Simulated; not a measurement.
Adsorption energy and surface dipole of H2 on the (0001) surface of 4H silicon carbide (outer Si closed by OH, outer C by H; a constructed slab, bottom: C), one in a cell of 33 Å², started at the site 'hollow H-H-H', worked from the runs' numbers; total energies count from the potentials' own zero.

Host crystal: 4H silicon carbide, with a band gap (PBE, scalar-relativistic without spin-orbit coupling).

Calculation: PBE with D3(BJ) dispersion (plane waves to 420 eV, PAW).

Slab: 46 atoms, 11.4 Å thick at the start with caps and adatoms under the adsorbate (thin: gaps and levels are the slab's own); k 4x4x1, smearing 0.01 eV, dipole-corrected; 20 atoms held, the rest relaxed; no symmetry held; no spin, no spin-orbit, no U. At the end no host atom lies within bonding distance of the H2, but the OH caps have rearranged across the cell (one of their H atoms lies 0.52 Å from its place in the clean slab). In D3-corrected PBE it is, or lies within 0.03 eV of, the lowest of the starts that converged.

```tsv
quantity	value
slab with the adsorbate	-16635.635 eV
clean slab, same cell and mesh	-16603.765 eV
reference, H2(g)	-31.747 eV
area of the cell	33.16 Å²
change of the step from the bottom to the top vacuum level	0.282 eV
```

### Question
What is the adsorption energy against this reference?

### Answer
E(slab + adsorbate) − E(slab) − E(reference) = -0.12 eV, so in this state the adsorbate is more stable than in the reference, at a coverage of 3.02 a nm². This includes the energy of the OH caps' rearrangement, so it is not the binding of H2 alone.

### Question
What dipole does adsorption add to the slab along the outward normal (Helmholtz relation, ε₀ = 0.005526 e/(V·Å))?

### Answer
p = −ε₀·A·ΔV = -0.052 e·Å = -0.25 D; its negative end points to the vacuum, which raises the vacuum level. This is the change for the whole surface, rearranged OH caps included, not the dipole of the H2 alone.
